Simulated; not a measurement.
**Worked example: self-consistent single point of Ni₃Au (Pm-3n, 8 atoms in the cell) in the unnamed code**

Method of the run: PBE (plane waves, PAW; the unnamed code).

The input file:

Unnamed-code input:
```yaml
# Ni3Au
crystal:
  lattice:
    - [4.25541100, 0.00000000, 0.00000000]
    - [0.00000000, 4.25541100, 0.00000000]
    - [0.00000000, 0.00000000, 4.25541100]
  atoms:
    - { symbol: Ni, position_ang: [1.06385275, 0.00000000, 2.12770550], spin: 2.0 }
    - { symbol: Ni, position_ang: [3.19155825, 0.00000000, 2.12770550], spin: 2.0 }
    - { symbol: Ni, position_ang: [0.00000000, 2.12770550, 1.06385275], spin: 2.0 }
    - { symbol: Ni, position_ang: [0.00000000, 2.12770550, 3.19155825], spin: 2.0 }
    - { symbol: Ni, position_ang: [2.12770550, 1.06385275, 0.00000000], spin: 2.0 }
    - { symbol: Ni, position_ang: [2.12770550, 3.19155825, 0.00000000], spin: 2.0 }
    - { symbol: Au, position_ang: [0.00000000, 0.00000000, 0.00000000] }
    - { symbol: Au, position_ang: [2.12770550, 2.12770550, 2.12770550] }
basis:
  ecutwfc: 30.9 Ry
kpoints:
  mp_grid: { grid: [5, 5, 5] }
hamiltonian:
  xc: pbe
  pseudopotentials: { kind: paw }
magnetization:
  spin_polarized: true
scf:
  occupations: { method: methfessel_paxton, width: 0.0073 Ry }
output:
  forces: true
  eigenvalues: true
  stress: true
```

Log, with long lists cut:

```
WARN dft: RAYON_NUM_THREADS=1 ignored (pool sized by the plan → 1); use --threads N
Pseudopotentials: kind: paw
Pseudopotential: Ni, paw, valence charge 18
Pseudopotential: Au, paw, valence charge 19
Crystal: 8 atoms, lattice volume = 77.059 Å³
Basis set: ecut = 420.4159175005146 eV, 1503 PW (Γ), exchange–correlation on 60×60×60 points (8 copies of the dense FFT grid, shifted against one another)
Bands: 95, of which v1, the nominal top of the filled ones, is band 73 counted from 1 (72 counted from 0)
Symmetry: 48 space group operations
Space group: Pm-3n (ITA 223), of the structure as read, at distance tolerance 4.3e-5 Å
Magnetic group: BNS 223.104 (UNI 1606), of the structure as read, at distance tolerance 4.3e-5 Å
k-points: 10 of 125
Initial density: superposition of atomic densities (chi_scale 0.1, normalization cell, long waves kept (reshape's long-wave potential 0.00 eV rms))
Starting moments: Σ|m| = 12 μB on 6 of 8 sites
Initial wavefunctions: pseudopotential atomic-orbital guess
Eigensolver: davidson
Functional: x = pbe(κ = 0.804, μ = 0.2195149727645171), c = pbe(β = 0.06672455060314922)
SCF iter   1: F=—  HF=-61320.831466 eV  |F-HF|=—  |Δ(HF+E_count)|=         —  Δρ=3.22e-1 (↑1.65e-1 ↓3.22e-1)  dr2=8.21e1  dr2_m=3.21e1  M=2.275 μB ∫|m|=2.385 μB  β_m=0.30  ethr=3.10e-3  ⟨swp⟩=5.2  Hψ=6126  notcnv=0  defer=22
Mixer restart at iter 1: flushing history
all-band conjugate gradients solve this SCF's bands
preconditioner: auto → Kerker (q_TF=auto, 3.035 Å⁻¹)
spin=Collinear: Kerker preconditioning applied to the charge; magnetization (m = ρ↑ − ρ↓) channel mixes plain (no charge-response kernel on spin).
SCF iter   2: F=—  HF=-61324.867733 eV  |F-HF|=—  |Δ(HF+E_count)|=    4.04e0  Δρ=1.77e-1 (↑1.30e-1 ↓1.77e-1)  dr2=2.12e1  dr2_m=1.41e1  M=2.523 μB ∫|m|=2.692 μB  β_m=0.49  ethr=3.10e-3  ⟨swp⟩=3.0  Hψ=3410  notcnv=0  defer=290
SCF iter   3: F=—  HF=-61329.277281 eV  |F-HF|=—  |Δ(HF+E_count)|=    4.41e0  Δρ=1.04e-1 (↑2.24e-2 ↓1.04e-1)  dr2=9.18e0  dr2_m=1.59e0  M=2.219 μB ∫|m|=2.368 μB  β_m=0.47  ethr=3.10e-3  ⟨swp⟩=3.0  Hψ=3250  notcnv=0  defer=299
SCF iter   4: F=—  HF=-61328.966214 eV  |F-HF|=—  |Δ(HF+E_count)|=   3.11e-1  Δρ=2.50e-2 (↑2.17e-2 ↓2.50e-2)  dr2=4.63e-1  dr2_m=2.46e-1  M=1.874 μB ∫|m|=2.042 μB  β_m=0.72  ethr=3.10e-3  ⟨swp⟩=3.0  Hψ=2856  notcnv=0  defer=302
SCF iter   5: F=—  HF=-61328.808719 eV  |F-HF|=—  |Δ(HF+E_count)|=   1.57e-1  Δρ=1.65e-2 (↑8.79e-3 ↓1.65e-2)  dr2=3.34e-1  dr2_m=1.47e-2  M=1.408 μB ∫|m|=1.527 μB  β_m=0.86  ethr=3.17e-4  ⟨swp⟩=2.0  Hψ=3798  notcnv=0  defer=302
SCF iter   6: F=—  HF=-61328.897291 eV  |F-HF|=—  |Δ(HF+E_count)|=   8.86e-2  Δρ=8.65e-3 (↑4.96e-3 ↓8.65e-3)  dr2=8.44e-2  dr2_m=2.75e-3  M=1.531 μB ∫|m|=1.640 μB  β_m=0.85  ethr=2.29e-4  ⟨swp⟩=2.0  Hψ=2159  notcnv=0  defer=302
SCF iter   7: F=—  HF=-61328.883670 eV  |F-HF|=—  |Δ(HF+E_count)|=   1.36e-2  Δρ=5.91e-4 (↑4.09e-4 ↓5.91e-4)  dr2=6.34e-4  dr2_m=6.44e-5  M=1.563 μB ∫|m|=1.672 μB  β_m=0.93  ethr=5.78e-5  ⟨swp⟩=2.0  Hψ=2636  notcnv=0  defer=302
SCF iter   8: F=—  HF=-61328.883729 eV  |F-HF|=—  |Δ(HF+E_count)|=   5.85e-5  Δρ=2.04e-4 (↑1.59e-4 ↓2.04e-4)  dr2=8.66e-5  dr2_m=1.28e-6  M=1.552 μB ∫|m|=1.660 μB  β_m=0.96  ethr=4.35e-7  ⟨swp⟩=2.0  Hψ=2327  notcnv=0  defer=302
SCF iter   9: F=—  HF=-61328.857701 eV  |F-HF|=—  |Δ(HF+E_count)|=         —  Δρ=1.14e-3 (↑4.37e-4 ↓1.14e-3)  dr2=2.42e-4  dr2_m=1.26e-4  M=1.549 μB ∫|m|=1.655 μB  β_m=0.96  ethr=5.93e-8  ⟨swp⟩=2.2  Hψ=2454  notcnv=0  defer=302
Mixer restart at iter 9: flushing history
iteration 9: the input's own smearing fills from here on; a Gaussian of 0.0993215597978562 eV has filled iterations ahead of it
SCF iter  10: F=—  HF=-61328.857753 eV  |F-HF|=—  |Δ(HF+E_count)|=   5.21e-5  S|Δr|=    0.00e0  Δρ=4.06e-4 (↑2.68e-4 ↓4.06e-4)  dr2=2.34e-5  dr2_m=4.88e-5  M=1.560 μB ∫|m|=1.665 μB  β_m=0.94  ethr=5.93e-8  ⟨swp⟩=2.0  Hψ=3020  notcnv=0  defer=302
SCF iter  11: F=—  HF=-61328.857772 eV  |F-HF|=—  |Δ(HF+E_count)|=   1.89e-5  S|Δr|=    0.00e0  Δρ=2.00e-4 (↑2.00e-4 ↓1.58e-4)  dr2=4.66e-6  dr2_m=2.03e-5  M=1.565 μB ∫|m|=1.670 μB  β_m=0.97  ethr=1.60e-8  ⟨swp⟩=2.0  Hψ=3014  notcnv=0  defer=302
SCF iter  12: F=—  HF=-61328.857787 eV  |F-HF|=—  |Δ(HF+E_count)|=   1.54e-5  S|Δr|=    0.00e0  Δρ=2.66e-4 (↑6.63e-5 ↓2.66e-4)  dr2=2.53e-5  dr2_m=1.59e-5  M=1.571 μB ∫|m|=1.676 μB  β_m=0.99  ethr=3.19e-9  ⟨swp⟩=2.7  Hψ=3256  notcnv=0  defer=302
SCF iter  13: F=—  HF=-61328.857802 eV  |F-HF|=—  |Δ(HF+E_count)|=   1.49e-5  S|Δr|=    0.00e0  Δρ=2.92e-4 (↑2.92e-4 ↓1.21e-4)  dr2=6.92e-5  dr2_m=6.42e-6  M=1.577 μB ∫|m|=1.683 μB  β_m=0.84  ethr=3.19e-9  ⟨swp⟩=3.0  Hψ=3595  notcnv=0  defer=302
SCF iter  14: F=—  HF=-61328.857791 eV  |F-HF|=—  |Δ(HF+E_count)|=   1.17e-5  S|Δr|=    0.00e0  Δρ=7.77e-5 (↑7.77e-5 ↓3.30e-5)  dr2=4.44e-6  dr2_m=4.93e-7  M=1.583 μB ∫|m|=1.689 μB  β_m=0.87  ethr=3.19e-9  ⟨swp⟩=2.5  Hψ=3187  notcnv=0  defer=302
SCF iter  15: F=—  HF=-61328.857790 eV  |F-HF|=—  |Δ(HF+E_count)|=   9.16e-7  S|Δr|=    0.00e0  Δρ=8.21e-6 (↑6.52e-6 ↓8.21e-6)  dr2=1.03e-8  dr2_m=2.75e-8  M=1.584 μB ∫|m|=1.691 μB  β_m=0.89  ethr=6.85e-11  ⟨swp⟩=9.9  Hψ=11682  notcnv=0
SCF iter  16: F=-61328.857790 eV  HF=-61328.857790 eV  |F-HF|=1.76e-9  |Δ(HF+E_count)|=   7.48e-9  S|Δr|=    0.00e0  Δρ=2.73e-6 (↑1.06e-6 ↓2.73e-6)  dr2=2.54e-9  dr2_m=1.32e-9  M=1.585 μB ∫|m|=1.691 μB  ethr=7.08e-12  ⟨swp⟩=3.4  Hψ=4930  notcnv=0
SCF 1 converged in 16 iterations: F = -61328.857790 eV  dr2 = 2.54e-9
Stability not checked (fill_not_monotonic)
SCF converged after 16 iterations
Magnetization: 1.5846 μB (73.7923 up, 72.2077 down)
Absolute magnetization: 1.6927 μB (∫|ρ↑−ρ↓|, with the PAW one-centre terms)
Spin contamination: 0.0070 ħ² per cell (⟨S²⟩ above its minimum at these occupations)
Per-site moments (μB) at R_I (Å): [(0.25026215761395415, 0.8776785187499997), (0.2502621576139542, 0.8776785187499997), (0.25026215761395365, 0.8776785187499997), (0.2502621576139538, 0.8776785187499997), (0.2502621576139536, 0.8776785187499997), [...]
Free energy (F): -61328.857790 eV
Harris-Foulkes:  -61328.857790 eV  (|F-HF|=1.76e-9)
Internal energy: -61328.862700 eV  (E = F + TS)
E sigma→0 (E₀):  -61328.859017 eV
Entropy (-TS):   0.004911 eV (0.614 meV/atom)
Fermi energy:    26.013476 eV
--- Per-component energies (eV) ---
  E_band       = -1154.794251
  E_kinetic    = 2967.686913
  E_local      = -21224.868632  (includes V_loc(G=0)·N_el)
  E_nonlocal   = 3985.313127
  E_hartree    = 9128.660185
  E_xc         = -988.142934
  E_vxc        = -1238.526311  (∫ρ·V_xc dr)
  E_paw        = -29207.810211  (= ΣΔE_a)
  E_vpaw       = -3901.729429  (= ΣTr[D̂ρ^β])
  E_aug_tail   = 0.005537  (compensation charges beyond the density's cutoff)
  E_ewald      = -25989.706685
  E_smearing   = 0.004911  (= −TS)
  E_closure    = -0.000000  (closes the sum)
  Σ components = -61328.857790   (vs F -61328.857790, Δ=0.00e0)
--- Forces (eV/Å), atoms counted from 1 ---
  atom   1  Ni    -0.00000000    -0.00000000     0.00000000
   [... zero for the other atoms too ...]
  max |Σ_I F_I| component: 4.13e-17 eV/Å
--- Stress (GPa, compression-positive) ---
      105.563933       0.000000       0.000000
       -0.000000     105.563933       0.000000
        0.000000      -0.000000     105.563933
  P = ⅓ Tr σ = 105.5639 GPa (1055.639 kbar)
  The stress holds the Pulay correction. Without it, at fixed plane waves, as pw.x and ABINIT print it: P = 105.4289 GPa
--- Band table (eV; the first three rows and the last of 20) ---
  k-point 0 ↑: bands = ["-80.8856", "-80.8843", "-77.3890", "-77.3713", "-77.3713", "-77.3002", "-77.3002", "-77.3002", "-38.3127", "-38.3127", "-38.2733", "-37.7523", "-37.7523", "-37.7523", "-37.7259", "-37.7259", "-37.7259", "-37.6524", [...]
  k-point 1 ↑: bands = ["-80.8854", "-80.8843", "-77.3860", "-77.3727", "-77.3659", "-77.3074", "-77.3002", "-77.3002", "-38.3115", "-38.2962", "-38.2396", "-37.7813", "-37.7498", "-37.7498", "-37.7396", "-37.7257", "-37.7257", "-37.6633", [...]
  k-point 2 ↑: bands = ["-80.8850", "-80.8846", "-77.3808", "-77.3762", "-77.3490", "-77.3263", "-77.3002", "-77.3002", "-38.3070", "-38.2996", "-38.1026", "-37.9260", "-37.7460", "-37.7460", "-37.7254", "-37.7254", "-37.7095", "-37.6786", [...]
  k-point 9 ↓: bands = ["-80.8438", "-80.8438", "-77.0422", "-77.0385", "-77.0385", "-77.0161", "-77.0161", "-77.0142", "-37.7500", "-37.7500", "-37.7424", "-37.5692", "-37.5665", "-37.5665", "-37.4462", "-37.4435", "-37.4112", "-37.4112", [...]
```

The run converged in 16 iterations.

The starting cell was generated: these elements placed on a structure prototype, without a prior relaxation; it need not be a known phase or ordering of this composition. Spin-orbit coupling is off. The moments shrank to a small part of their start, a low-spin state that need not be the lowest. With a pressure of about 106 GPa the cell is away from its equilibrium volume at this level. The unnamed code's pressure includes its estimate of the finite-basis (Pulay) stress.
